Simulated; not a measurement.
The parent structure is Sn (space group I4_1/amd, No. 141; a = 5.8329 Å, c = 3.1581 Å).

The change: full substitution Sn → C, then cell and atoms are relaxed. The carbon cell leaves the β-Sn structure and becomes diamond (Fd-3m, a = 3.554 Å).

Levels (PAW): PBEsol (420 eV, scalar-relativistic without spin-orbit coupling); HSE06+SOC (420 eV, spin-orbit coupling included).

The geometry is relaxed with PBEsol.

| Property | Result |
|---|---|
| PBEsol lowest conduction level above the VBM at special points | X 4.63 eV; K 5.56 eV; U 5.56 eV; Γ 5.57 eV |
| PBEsol valence-band top at Γ | 0.00, 0.00, 0.00 eV |

Problem. How does going to HSE06+SOC change the lowest conduction level above the VBM at special points and valence-band top at Γ?

Solution. The lowest conduction level above the VBM at special points goes from X 4.63 eV; K 5.56 eV; U 5.56 eV; Γ 5.57 eV to X 5.94 eV; K 6.92 eV; U 6.92 eV; Γ 7.00 eV; the valence-band top at Γ (three highest Kramers pairs, from the VBM) goes from 0.00, 0.00, 0.00 eV to 0.00, 0.00, -0.01 eV. The threefold valence maximum splits by Δso ≈ 14 meV.

Single points use the geometry relaxed with PBEsol. HSE06 gaps are upper bounds (no full band path). Differences between runs with and without spin-orbit coupling are approximate. The levels and masses belong to the bands next to the band gap. No phonon test of stability was made. k-point labels follow each cell's own Brillouin zone.
